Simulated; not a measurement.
For TiSi2 (Fddd, No. 70), PBE (PAW) gives:

* **bulk modulus B0**: 140 GPa
* **cohesive energy**: 5.36 eV/atom

What does r²SCAN (plane waves, PAW) give for the same quantities?


- bulk modulus: 147 GPa (goes up by 5.0 %)
- cohesive energy: 5.19 eV/atom (falls by 0.17 eV/atom)

Changes are worked out from the printed values.

Unless a cell is named, each level is at its own relaxed cell (PBE 14.17, r²SCAN 13.97 Å³/atom).

The crystal itself was run without spin with PBE, r²SCAN; a magnetic state was not tried in these runs. The cohesive energies are taken against spin-polarised free atoms: Si with two unpaired electrons and Ti with four, though the real Ti atom's ground state (3d²4s², ³F) has two.

Caveats: the bulk modulus is −V dP/dV from two relaxed cells at ±2 % in volume (PBE, r²SCAN). The program's density-functional and Hartree–Fock values are scalar-relativistic unless marked +SOC, with PAW data made under PBE.
